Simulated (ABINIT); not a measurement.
**Short convergence ladders for Ba (Im-3m, 1 atom in the cell)**

```
CELL_PARAMETERS angstrom
     -2.49745     2.49745     2.49745
      2.49745    -2.49745     2.49745
      2.49745     2.49745    -2.49745
ATOMIC_POSITIONS crystal
  Ba 0.00000 0.00000 0.00000
```

Base method: PBE, norm-conserving pseudopotentials (PseudoDojo nc-sr-05 PBE standard) (plane waves; ABINIT).

Base settings: pseudos = [Ba.upf]; ecut = 28 Ha; ixc = 11; occopt = 7; tsmear = 0.1 eV; ngkpt = 7 7 7; nshiftk = 1; shiftk = 0 0 0; potentials = PseudoDojo nc-sr-05 PBE standard; nband = 10.

The count of work is k-points × plane waves × bands × iterations; it is no time. Core times come from one kind of shared machine, to one figure; runs under 30 s give none.

**Shifted k-point meshes**

In this ladder: shiftk = 0.5 0.5 0.5.

Only quantities that move along the ladder and can be compared are tabulated.

```tsv
ngkpt	free energy less the last step's (meV/atom)	pressure (GPa)	count of work / last	core time / last (rough)
2 2 2	394.33	4.21	0.014	–
4 4 4	-17.95	-0.08	0.047	–
6 6 6	7.08	0.13	0.11	–
8 8 8	0.09	0.11	0.20	0.3
10 10 10	-1.01	0.14	0.34	0.5
12 12 12	0.45	0.13	0.53	0.6
15 15 15	0.19	0.13	0.93	2
16 16 16	0.00	0.13	1.0	1
```

Coarsest ngkpt that holds the pressure within 1 GPa of the last step, with all finer ones: 4 4 4, at 0.047 of the last step's count of work; the step before is off by 4.1 GPa.

Coarsest ngkpt that holds the free energy within 5 meV/atom of the last step, with all finer ones: 8 8 8, at 0.20 of the last step's count of work and about 0.3 of the last step's time; the step before is off by 7.1 meV/atom.

**The k-point mesh at a smearing width of 0.3 eV**

In this ladder: tsmear = 0.3 eV.

Only quantities that move along the ladder and can be compared are tabulated.

| ngkpt | free energy less the last step's (meV/atom) | pressure (GPa) | count of work / last |
|---|---|---|---|
| 3 3 3 | 59.29 | -0.36 | 0.022 |
| 4 4 4 | 11.96 | 0.45 | 0.048 |
| 5 5 5 | -4.14 | 0.09 | 0.056 |
| 6 6 6 | 1.26 | 0.18 | 0.090 |
| 7 7 7 | 0.79 | 0.16 | 0.11 |
| 10 10 10 | 0.03 | 0.16 | 0.24 |
| 15 15 15 | 0.00 | 0.16 | 0.62 |
| 18 18 18 | 0.00 | 0.16 | 1.0 |

Coarsest ngkpt that holds the free energy within 2 meV/atom of the last step, with all finer ones: 6 6 6, at 0.090 of the last step's count of work; the step before is off by 4.1 meV/atom.

Coarsest ngkpt that holds the pressure within 0.05 GPa of the last step, with all finer ones: 6 6 6, at 0.090 of the last step's count of work; the step before is off by 0.07 GPa.

**The width of Methfessel-Paxton smearing**

In this ladder: occopt = 6; ngkpt = 12 12 12.

Narrow widths need finer meshes than wide ones, so the last steps can hold mesh noise.

Only quantities that move along the ladder and can be compared are tabulated; pressure and forces are left out, as mesh noise rules them at narrow widths.

```csv
tsmear,free energy less the last step's (meV/atom),core time / last (rough)
1 eV,29.30,0.7
0.5 eV,12.23,0.8
0.3 eV,1.20,0.8
0.2 eV,-0.04,1
0.1 eV,-0.19,1
0.05 eV,0.00,1
```

Widest tsmear that holds the free energy within 0.5 meV/atom of the last step, with all finer ones: 0.2 eV; the step before is off by 1.2 meV/atom.

On the base run: the starting cell has typed, rounded lattice constants, without a prior relaxation at this level. Its lattice was rescaled by up to half a per cent.

Left out of this page: 2 runs of the series outside the window shown, repeating another row's setting, or not comparable.
